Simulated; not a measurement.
Data:

```
CELL_PARAMETERS angstrom
     -0.03506     2.35033     2.40106
      2.35033    -0.03506     2.40106
      2.31527     2.31527     0.00000
ATOMIC_POSITIONS crystal
  B  0.99853 0.99853 0.00147
  As 0.25147 0.25147 0.24853
```

The numbers are results of PBE with spin-orbit coupling, rigid bands (plane waves, PAW), not measurements. Condition of this run: uniaxial stress along [110] of 9.6 GPa (compression positive) (the target of the relaxation). How the cell was made: cell and atoms relaxed with PBEsol, then loaded as said.

Predict the electron conductivity mass (n e² τ/σ) at 300 K, by direction if it differs.

0.37 (x), 0.37 (y), 0.23 (z) mₑ.

Predict the hole conductivity mass (n e² τ/σ) at 300 K, by direction if it differs.

0.26 (x), 0.26 (y), 0.27 (z) mₑ, from the diagonal of σ. The holes are far from isotropic, though: x and y aren't principal axes here, and σ has an xy element almost as large as xx, so holes are much lighter along [110], the axis of compression, than along [1-10].

And the band gap?

0.82 eV at this level; semilocal functionals usually fall short of the measured gap.

Rigid bands, one relaxation time for all states, no polarons. Geometry: cell and atoms relaxed with PBEsol.
